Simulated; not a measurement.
The reference is Pt in the fcc (Cu type) structure (space group Fm-3m, No. 225; a = 3.940 Å). Axes: x, y, z lie along the cube axes.

Level of theory: r2SCAN, no spin-orbit coupling.

Strains are applied to the cell and any free atomic positions relax; under stress the whole cell relaxes.

One change was made to it. Results:

| quantity | base | after |
|---|---|---|
| energy relative to the base (free energy F) | 0 meV/atom | +4.9 meV/atom |
| shortest interatomic distance | 2.786 Å | 2.764 Å |
| band gap | zero | zero |

**Question.** What was done to the base?
A. isotropic strain +1.26 %
B. uniaxial stress, 3 GPa compression along z
C. uniaxial strain ε_xx = +0.29 %

**Answer.** B, uniaxial stress, 3 GPa compression along z. For comparison, the energy relative to the base in the other runs: uniaxial strain ε_xx = +0.29 % gives +0.1 meV/atom; isotropic strain +1.26 % gives +18 meV/atom.

Without a gap, meshes like the base's 20×20×20 leave anisotropic stresses uncertain by several tenths of a GPa, and small strain energies with them. Stability under load was not tested beyond the relaxation. All final runs are without spin polarisation. Pt lies near a magnetic instability that expansion can trigger; it was not tested.
